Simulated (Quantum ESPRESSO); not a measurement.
# σyy against uniaxial strain in fcc Pb (space group 225): C12 (Quantum ESPRESSO, PBE)

```
CELL_PARAMETERS angstrom
      0.00000     2.51812     2.51812
      2.48035     0.00000     2.51812
      2.48035     2.51812     0.00000
ATOMIC_POSITIONS crystal
  Pb 0.00000 0.00000 0.00000
```

Computed with PBE, GBRV 1.5 ultrasoft (PBE) pseudopotentials (plane waves; Quantum ESPRESSO). Settings: ecutwfc = 52 Ry; ecutrho = 260 Ry; occupations = smearing; smearing = fd; degauss = 0.0036749 Ry; potentials = {Pb: pb_pbe_v1.uspp.F.UPF}; K_POINTS = automatic 30 30 30 0 0 0; conv_thr = 1e-10 Ry; mixing_beta = 0.3. The cell above is the first row's. The rows stretch one cube axis (x) by the strain ε and hold the other two. Stress is positive in tension. In all rows the k mesh is held.

```
ε (%)  σyy (GPa)
-----  ---------
-1.5           ?
-1.0      -0.342
-0.5      -0.150
0.0        0.038
0.5        0.222
1.0        0.400
1.5        0.572
2.0        0.737
```

### Question
Fit σyy against ε with a parabola, and predict the withheld value at ε = -1.5.

### Answer
Least squares gives σyy = 0.0390 + 0.37102·ε - 0.01081·ε². Residuals (row less fit): 0.0008, -0.0008, -0.0010, 0.0002, 0.0008, 0.0008, -0.0008; standard error 0.0010 (degrees of freedom: 4). The slope at ε = 0, 0.37102 GPa per cent, gives C12 ≈ 100 × 0.37102 = 37 GPa, for the static lattice. At the withheld row, σyy = 0.0390 + 0.37102 × (-1.5) - 0.01081 × (-1.5)² = -0.5419 GPa. The calculation gives -0.538 GPa, 0.0039 GPa above the prediction (0.3 % of the range of σyy in the table). The row lies outside the fitted rows, so this is an extrapolation. From the scatter of the fitted rows alone, a prediction at this place has a standard error of 0.0019 GPa, so the miss is 2.0 times that.

Carrying the step between the two nearest rows on in a straight line would have given -0.534, off by 0.004; series whose last step already gives the withheld value aren't shown. The reference cell has the volume at which an earlier scan in this program and functional put its minimum by a fit. The unstrained cell stands at a pressure of -0.04 GPa, and the constants belong to that pressure. Spin-orbit coupling is off. Without a gap such slopes are sensitive to mesh and smearing. Cutoffs and mesh are single choices, not tested for convergence of this quantity. Series with a scatter that would blur these digits, or in which a gap closes, are not shown. Strain series were run only where this level's volume lies within 10 % of a first guess from the measured size.
